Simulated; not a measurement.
Structure of amorphous Hf33O78 on silicon (001) (periodic cell): Atoms 1 to 64 are the crystal's; the lateral cell is the crystal's, and c was relaxed.

```
Hf33O78Si64
1.0
   10.94000     0.00000     0.00000
    0.00000    10.94000     0.00000
    0.00000     0.00000    23.17379
Si Hf O
64 33 78
Direct
  0.16331   0.40638   0.01511
  0.39489   0.12050   0.01291
  0.04832   0.87859   0.06225
  0.35707   0.63768   0.01656
  0.64918   0.40802   0.02067
  0.89093   0.17439   0.01131
  0.59484   0.85075   0.01608
  0.86800   0.63676   0.02298
  0.07879   0.07929   0.03365
  0.25929   0.24414   0.06614
  0.00934   0.50685   0.07063
  0.23791   0.76851   0.08124
  0.51730   0.00629   0.07525
  0.75577   0.26252   0.07753
  0.49909   0.51759   0.07236
  0.73897   0.75513   0.07775
  0.13554   0.13217   0.12893
  0.38673   0.37318   0.12599
  0.13395   0.61976   0.13622
  0.38586   0.88303   0.13326
  0.64328   0.12531   0.13447
  0.88678   0.38628   0.13290
  0.62624   0.62734   0.13572
  0.88609   0.86283   0.13154
  0.01381   0.25570   0.18899
  0.25935   0.00717   0.18927
  0.00261   0.73852   0.19455
  0.26456   0.49163   0.19078
  0.51015   0.25173   0.18869
  0.77521   0.00048   0.19030
  0.50560   0.75548   0.19421
  0.75970   0.50837   0.19148
  0.13798   0.37204   0.25205
  0.38548   0.12980   0.25020
  0.13458   0.87421   0.24393
  0.38117   0.62311   0.25057
  0.63532   0.37966   0.24551
  0.89528   0.12903   0.24858
  0.64442   0.87748   0.24935
  0.88049   0.62119   0.25646
  0.03120   0.00849   0.30520
  0.26338   0.25029   0.31365
  0.00468   0.48874   0.31156
  0.24629   0.74538   0.30562
  0.51825   0.00446   0.30595
  0.76313   0.25750   0.30173
  0.51599   0.50260   0.30782
  0.76348   0.75598   0.31416
  0.15203   0.11503   0.37505
  0.39147   0.38191   0.36852
  0.11500   0.62468   0.36882
  0.38593   0.86964   0.35598
  0.63567   0.14743   0.36195
  0.88636   0.35633   0.37078
  0.64117   0.62027   0.37277
  0.90478   0.89015   0.36265
  0.01060   0.22984   0.43331
  0.28575   0.97420   0.42978
  0.98825   0.75249   0.43102
  0.26849   0.52180   0.42160
  0.52206   0.27130   0.43238
  0.79350   0.04061   0.41032
  0.47943   0.72905   0.41860
  0.74417   0.46672   0.42958
  0.64476   0.68014   0.64589
  0.39354   0.23588   0.60725
  0.38267   0.31858   0.77314
  0.56311   0.07149   0.50033
  0.25654   0.77950   0.50843
  0.73264   0.00870   0.90637
  0.63022   0.98557   0.64410
  0.54596   0.25356   0.89363
  0.75019   0.81363   0.76769
  0.52698   0.62283   0.79546
  0.30778   0.55390   0.64719
  0.13424   0.34392   0.53586
  0.32267   0.85143   0.64472
  0.74641   0.52862   0.91367
  0.85792   0.10258   0.55258
  0.00986   0.32353   0.89285
  0.96739   0.01603   0.81427
  0.46927   0.98091   0.80068
  0.71194   0.36677   0.54925
  0.24768   0.78423   0.77860
  0.70195   0.16067   0.78355
  0.21632   0.07660   0.73023
  0.33698   0.85031   0.93421
  0.70628   0.79843   0.50333
  0.97201   0.59357   0.81435
  0.14248   0.05735   0.59348
  0.25250   0.52468   0.88185
  0.11845   0.42417   0.73306
  0.94935   0.88079   0.65695
  0.94718   0.52770   0.64016
  0.59780   0.40123   0.68057
  0.89579   0.20849   0.68010
  0.00259   0.78382   0.92601
  0.28603   0.39576   0.60016
  0.92085   0.70822   0.63730
  0.68195   0.68152   0.56421
  0.98556   0.77469   0.01331
  0.75757   0.51443   0.00528
  0.35789   0.12840   0.78701
  0.12637   0.55262   0.66576
  0.33920   0.63656   0.82048
  0.72383   0.27761   0.71283
  0.09214   0.70282   0.77666
  0.02298   0.18588   0.55815
  0.05541   0.10068   0.67485
  0.52615   0.79174   0.48015
  0.51856   0.09227   0.58749
  0.02708   0.16527   0.85815
  0.51491   0.83966   0.63826
  0.74358   0.49357   0.63566
  0.91583   0.89551   0.74411
  0.25173   0.18942   0.55267
  0.26015   0.92100   0.56310
  0.83693   0.71096   0.82846
  0.55307   0.34685   0.59325
  0.89960   0.11003   0.45659
  0.81585   0.05093   0.64386
  0.34962   0.87514   0.84804
  0.79984   0.48274   0.49526
  0.00713   0.34717   0.67301
  0.35443   0.64812   0.44801
  0.45165   0.27878   0.68901
  0.67214   0.64889   0.73626
  0.09015   0.76572   0.48468
  0.63406   0.38602   0.94588
  0.85895   0.65876   0.94881
  0.19628   0.25779   0.74689
  0.73510   0.83979   0.67647
  0.85548   0.73424   0.46435
  0.29906   0.46295   0.72780
  0.31500   0.70983   0.70367
  0.16181   0.85656   0.93455
  0.70791   0.19320   0.51493
  0.27191   0.50780   0.02110
  0.56641   0.81435   0.79541
  0.01476   0.45973   0.56770
  0.92941   0.28827   0.96631
  0.37390   0.38315   0.86047
  0.80195   0.07923   0.97596
  0.32859   0.64645   0.94181
  0.34508   0.92506   0.73250
  0.75834   0.98325   0.81609
  0.94420   0.51601   0.73867
  0.70511   0.94871   0.55913
  0.08503   0.63623   0.88864
  0.60878   0.58479   0.86699
  0.50149   0.56345   0.65289
  0.88829   0.15463   0.76490
  0.29966   0.08284   0.64996
  0.13513   0.96096   0.78905
  0.46698   0.77212   0.99720
  0.69656   0.96625   0.45401
  0.55102   0.25754   0.80530
  0.11280   0.44180   0.82551
  0.40816   0.03720   0.46269
  0.34715   0.00926   0.97063
  0.52651   0.45844   0.75780
  0.91650   0.92964   0.89022
  0.72570   0.19691   0.87339
  0.13914   0.88836   0.66238
  0.62080   0.38499   0.45491
  0.21835   0.45433   0.47965
  0.65090   0.87853   0.95094
  0.30483   0.69713   0.58786
  0.54654   0.05548   0.87244
  0.87670   0.44969   0.86718
  0.82249   0.26611   0.59970
  0.97993   0.95809   0.57517
  0.47198   0.20979   0.96819
  0.59888   0.03983   0.73125
  0.15409   0.39795   0.94048
```

Level of theory: PBE, scalar-relativistic without spin-orbit coupling (plane waves to 420 eV, PAW).

The film was packed at random, melted and quenched by ab initio MD while the crystal's atoms were held, annealed with the faces free, and all was then relaxed with DFT. The hot cell started wider than the set density and was brought back towards it in steps. It is a model cell: composition and starting density were chosen by hand. No dispersion term was used.

Cut-offs for bonds: Si-Si 2.60 Å, Si-Hf 2.89 Å, Si-O 2.10 Å, Hf-Hf 3.34 Å, Hf-O 2.78 Å, O-O 1.58 Å. Two cations that share two anions don't count as bonded, nor two that share one unless they lie closer than Si-Si 2.38 Å, Si-Hf 2.81 Å, Hf-Hf 3.25 Å.

Which bonds join crystal and film, and how many per nm² of interface (two interfaces a cell)?

Si-O: 30 (12.5 per nm²), Si-Hf: 2 (0.8 per nm²).

Give the coordination and bond lengths of the film's atoms.


```
Property                                                                                                                 Result
---------------------------------  --------------------------------------------------------------------------------------------
Mean coordination of Hf by anions  5.88 (1 with 4, 8 with 5, 18 with 6, 6 with 7); 4 close contacts or bonds to cations besides
Mean coordination of O                                                                   2.87 (20 with 2, 48 with 3, 10 with 4)
Mean Hf-O bond                                                                            2.125 Å (spread 0.129 Å, 194 counted)
Mean Hf-Hf close contact                                                                    3.241 Å (spread 0.000 Å, 1 counted)
Bond angle at Hf                                                                                      mean 102.9°, spread 28.7°
Bond angle at O                                                                                       mean 117.4°, spread 19.5°
```

How many Si atoms have 0, 1, 2, 3 and 4 or more oxygen neighbours?

0: 48, 1: 4, 2: 10, 3: 2.
